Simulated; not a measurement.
Take TaN (space group P-6m2, No. 187; a = 2.950 Å, c = 2.898 Å) as the base. Axes: x lies along a and z along c of the hexagonal cell.

Level of theory: PBE, spin-orbit coupling left out, earlier PAW set.

The change: an isotropic linear strain of −1.81 %; the atoms relax in the strained cell.

Question: Predict the stress tensor and what it implies for the stiffness.

Answer: Stress of the strained cell less that of the base (GPa, compression positive):
```
   20.1     0.0     0.0
    0.0    20.1     0.0
    0.0     0.0    22.4
```

Then B = −ΔP/(ΔV/V₀) with ΔV/V₀ = -0.0533 gives secant stiffness values (nonlinear terms included at this strain): B (at held cell shape, above the free-shape value) ≈ 391 GPa.

As a check, the harmonic strain energy −½ V₀ Δσ:ε is 39 meV/atom; the computed energy rise is 36 meV/atom.

A case with no gap was solved on a k-mesh chosen for an insulator, which is coarse for it. No phonon test of stability was made. The final runs are not spin-polarised. This is not the structure that TaN has at room temperature and ambient pressure.
